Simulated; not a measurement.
**A computed series for KI: response to strain**

The parent structure is KI in the rock salt structure (space group Fm-3m, No. 225; a = 7.182 Å). Axes: x, y, z lie along the cube axes.

Strains are applied to the cell and any free atomic positions relax.

All numbers come from PBE (plane waves to 420 eV, PAW, spin-orbit coupling left out).

Notes on the quantities. energy relative to the base: free energy F; pressure: mean of the normal stresses, compression positive.

| case | energy relative to the base | electron mass | pressure | band gap |
|---|---|---|---|---|
| base | 0 meV/atom | 0.34 mₑ (at Γ) | 0.00 GPa | 3.86 eV |
| uniaxial strain ε_zz = −3.00 % | +3.6 meV/atom | 0.35 mₑ along z, 0.33 mₑ across (at Γ) | … | 3.92 eV |
| uniaxial strain ε_zz = −2.50 % | … | – | 0.31 GPa | 3.91 eV |
| uniaxial strain ε_zz = −2.00 % | +1.5 meV/atom | 0.34 mₑ (at Γ) | … | 3.90 eV |
| uniaxial strain ε_zz = −1.50 % | +0.8 meV/atom | 0.34 mₑ (at Γ) | 0.17 GPa | 3.89 eV |
| uniaxial strain ε_zz = +0.50 % | +0.1 meV/atom | 0.34 mₑ (at Γ) | -0.05 GPa | 3.84 eV |
| uniaxial strain ε_zz = +1.00 % | +0.3 meV/atom | 0.34 mₑ (at Γ) | -0.10 GPa | … |
| uniaxial strain ε_zz = +1.50 % | +0.7 meV/atom | 0.34 mₑ (at Γ) | -0.15 GPa | 3.82 eV |
| uniaxial strain ε_zz = +2.00 % | +1.3 meV/atom | 0.34 mₑ (at Γ) | -0.19 GPa | 3.81 eV |
| uniaxial strain ε_zz = +2.50 % | +1.9 meV/atom | 0.34 mₑ (at Γ) | -0.23 GPa | 3.80 eV |

Some entries are withheld; estimate them.


- uniaxial strain ε_zz = −3.00 %, pressure: 0.38 GPa
- uniaxial strain ε_zz = −2.50 %, energy relative to the base: +2.5 meV/atom
- uniaxial strain ε_zz = −2.00 %, pressure: 0.24 GPa
- uniaxial strain ε_zz = +1.00 %, band gap: 3.83 eV

Spin-orbit coupling, missing from the scalar runs, can matter with I. Effective masses come from finite differences of ±0.01 Å⁻¹. No phonon test of stability was made.

The program is a code for electronic structure.
